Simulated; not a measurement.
Start from ZnS in the zinc blende structure (space group F-43m, No. 216; a = 5.3891 Å). Axes: x, y, z lie along the cube axes.

All numbers come from an electronic-structure code, r2SCAN, PAW, cutoff 500 eV, spin-orbit coupling left out.

A first run, uniaxial strain ε_yy = +0.56 %, other cell strains held at zero, gives tensile stresses of 0.599 GPa along y and 0.354 GPa along x and z. A second run applies biaxial strain −1.25 %, plane normal [001], relaxed out of plane.

**Question.** What does linear elasticity predict for −ε⊥/ε∥ in the second run, and what does the run give?

**Answer.** Linear elasticity: −ε⊥/ε∥ = 2 C12/C11, and C12/C11 is the ratio of the first run's stresses, so 2 × 0.354/0.599 = 1.18. The second run gives 1.18 too: the response is still close to linear at these strains.

No phonon test of stability was made.
